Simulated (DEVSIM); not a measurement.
Structure: Schottky contact on n-type GaP, at 300 K.

```
layer (left to right)  material  thickness (μm)  Nd (cm⁻³)  τn (s)  τp (s)
---------------------  --------  --------------  ---------  ------  ------
1                           GaP           0.600     1.1e15  2.6e-6  2.6e-6
2                           GaP           0.670     6.2e17  2.6e-6  2.6e-6
```

Left contact: Schottky, work function 4.88 eV, emission velocity 1.6e6 cm/s. Right contact: ohmic. Voltage is applied to the left contact. Recombination: SRH at mid-gap, radiative. Mobility is μmin + (μ − μmin)/(1 + (N/Nref)^α).

This is a model device: material constants are rounded textbook-type values typed into the input, and sizes, dopings and lifetimes were drawn at random. Values at 300 K.

| parameter | GaP |
|---|---|
| gap (eV) | 2.26 |
| affinity (eV) | 3.8 |
| permittivity | 11.1 |
| Nc (cm⁻³) | 1.8e19 |
| Nv (cm⁻³) | 1.9e19 |
| μn (cm²/Vs) | 250 |
| μp (cm²/Vs) | 150 |
| μn,min | 10 |
| μp,min | 10 |
| Nref,n | 4.4e18 |
| Nref,p | 1e18 |
| αn | 0.8 |
| αp | 0.85 |
| B (cm³/s) | 1e-13 |

Model (solved in DEVSIM): 1D drift-diffusion, Boltzmann statistics, complete ionisation; no tunnelling, impact ionisation, image-force lowering or self-heating. Metal contacts follow the ideal Schottky-Mott rule: no Fermi-level pinning, no interface dipoles.

Tabulate band edges, carrier densities and field at zero bias.

Energies count from the Fermi level of the right contact; mesh points crowd at the junctions.

```json
[
 {"x (μm)": "0.000", "Ec (eV)": "1.080", "Ev (eV)": "-1.180", "n (cm⁻³)": "< 1e2", "p (cm⁻³)": "< 1e2", "field (V/cm)": "-21000"},
 {"x (μm)": "0.01487", "Ec (eV)": "1.050", "Ev (eV)": "-1.210", "n (cm⁻³)": "< 1e2", "p (cm⁻³)": "< 1e2", "field (V/cm)": "-20000"},
 {"x (μm)": "0.03819", "Ec (eV)": "1.002", "Ev (eV)": "-1.258", "n (cm⁻³)": "260", "p (cm⁻³)": "< 1e2", "field (V/cm)": "-20000"},
 {"x (μm)": "0.07475", "Ec (eV)": "0.931", "Ev (eV)": "-1.329", "n (cm⁻³)": "4200", "p (cm⁻³)": "< 1e2", "field (V/cm)": "-19000"},
 {"x (μm)": "0.1577", "Ec (eV)": "0.776", "Ev (eV)": "-1.484", "n (cm⁻³)": "1600000", "p (cm⁻³)": "< 1e2", "field (V/cm)": "-18000"},
 {"x (μm)": "0.2621", "Ec (eV)": "0.600", "Ev (eV)": "-1.660", "n (cm⁻³)": "1.5e9", "p (cm⁻³)": "< 1e2", "field (V/cm)": "-16000"},
 {"x (μm)": "0.3845", "Ec (eV)": "0.418", "Ev (eV)": "-1.842", "n (cm⁻³)": "1.7e12", "p (cm⁻³)": "< 1e2", "field (V/cm)": "-14000"},
 {"x (μm)": "0.4935", "Ec (eV)": "0.278", "Ev (eV)": "-1.982", "n (cm⁻³)": "3.8e14", "p (cm⁻³)": "< 1e2", "field (V/cm)": "-12000"},
 {"x (μm)": "0.5416", "Ec (eV)": "0.221", "Ev (eV)": "-2.039", "n (cm⁻³)": "3.5e15", "p (cm⁻³)": "< 1e2", "field (V/cm)": "-12000"},
 {"x (μm)": "0.5722", "Ec (eV)": "0.180", "Ev (eV)": "-2.080", "n (cm⁻³)": "1.7e16", "p (cm⁻³)": "< 1e2", "field (V/cm)": "-16000"},
 {"x (μm)": "0.5918", "Ec (eV)": "0.141", "Ev (eV)": "-2.119", "n (cm⁻³)": "7.7e16", "p (cm⁻³)": "< 1e2", "field (V/cm)": "-27000"},
 {"x (μm)": "0.6092", "Ec (eV)": "0.092", "Ev (eV)": "-2.168", "n (cm⁻³)": "5.2e17", "p (cm⁻³)": "< 1e2", "field (V/cm)": "-9200"},
 {"x (μm)": "0.6293", "Ec (eV)": "0.087", "Ev (eV)": "-2.173", "n (cm⁻³)": "6.2e17", "p (cm⁻³)": "< 1e2", "field (V/cm)": "-190"},
 {"x (μm)": "0.6611", "Ec (eV)": "0.087", "Ev (eV)": "-2.173", "n (cm⁻³)": "6.2e17", "p (cm⁻³)": "< 1e2", "field (V/cm)": "≈ 0"},
 {"x (μm)": "0.7335", "Ec (eV)": "0.087", "Ev (eV)": "-2.173", "n (cm⁻³)": "6.2e17", "p (cm⁻³)": "< 1e2", "field (V/cm)": "≈ 0"},
 {"x (μm)": "0.8251", "Ec (eV)": "0.087", "Ev (eV)": "-2.173", "n (cm⁻³)": "6.2e17", "p (cm⁻³)": "< 1e2", "field (V/cm)": "≈ 0"},
 {"x (μm)": "0.9613", "Ec (eV)": "0.087", "Ev (eV)": "-2.173", "n (cm⁻³)": "6.2e17", "p (cm⁻³)": "< 1e2", "field (V/cm)": "≈ 0"},
 {"x (μm)": "1.083", "Ec (eV)": "0.087", "Ev (eV)": "-2.173", "n (cm⁻³)": "6.2e17", "p (cm⁻³)": "< 1e2", "field (V/cm)": "≈ 0"},
 {"x (μm)": "1.180", "Ec (eV)": "0.087", "Ev (eV)": "-2.173", "n (cm⁻³)": "6.2e17", "p (cm⁻³)": "< 1e2", "field (V/cm)": "≈ 0"},
 {"x (μm)": "1.222", "Ec (eV)": "0.087", "Ev (eV)": "-2.173", "n (cm⁻³)": "6.2e17", "p (cm⁻³)": "< 1e2", "field (V/cm)": "≈ 0"},
 {"x (μm)": "1.249", "Ec (eV)": "0.087", "Ev (eV)": "-2.173", "n (cm⁻³)": "6.2e17", "p (cm⁻³)": "< 1e2", "field (V/cm)": "≈ 0"},
 {"x (μm)": "1.270", "Ec (eV)": "0.087", "Ev (eV)": "-2.173", "n (cm⁻³)": "6.2e17", "p (cm⁻³)": "< 1e2", "field (V/cm)": "≈ 0"}
]
```
